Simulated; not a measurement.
**RbBr: response to strain**

Consider RbBr in the rock salt structure (space group Fm-3m, No. 225; a = 6.843 Å). Axes: x, y, z lie along the cube axes.

Strains are applied to the cell and any free atomic positions relax; under biaxial strain the out-of-plane vector relaxes too.

Level of theory: PBEsol, PAW, 420 eV (no spin-orbit coupling).

Notes on the quantities. energy relative to the base: free energy F.

```json
[
 {"biaxial strain, plane normal [001], relaxed out of plane (%)": "0", "energy relative to the base (meV/atom)": "0.0"},
 {"biaxial strain, plane normal [001], relaxed out of plane (%)": "0.5", "energy relative to the base (meV/atom)": "?"},
 {"biaxial strain, plane normal [001], relaxed out of plane (%)": "1", "energy relative to the base (meV/atom)": "0.8"},
 {"biaxial strain, plane normal [001], relaxed out of plane (%)": "1.5", "energy relative to the base (meV/atom)": "1.9"},
 {"biaxial strain, plane normal [001], relaxed out of plane (%)": "2", "energy relative to the base (meV/atom)": "3.3"},
 {"biaxial strain, plane normal [001], relaxed out of plane (%)": "2.5", "energy relative to the base (meV/atom)": "5.0"},
 {"biaxial strain, plane normal [001], relaxed out of plane (%)": "3", "energy relative to the base (meV/atom)": "7.0"}
]
```

Problem. Fit ΔE = Aε² + Bε³ (ε in %) to the rows shown and predict the withheld row.

Solution. Least squares on the printed values gives A = 0.903 and B = -0.041 meV/atom (largest residual 0.1 meV/atom); this predicts 0.2 meV/atom, and the run gives 0.2 meV/atom, in agreement.

Stability against distortions was not tested.
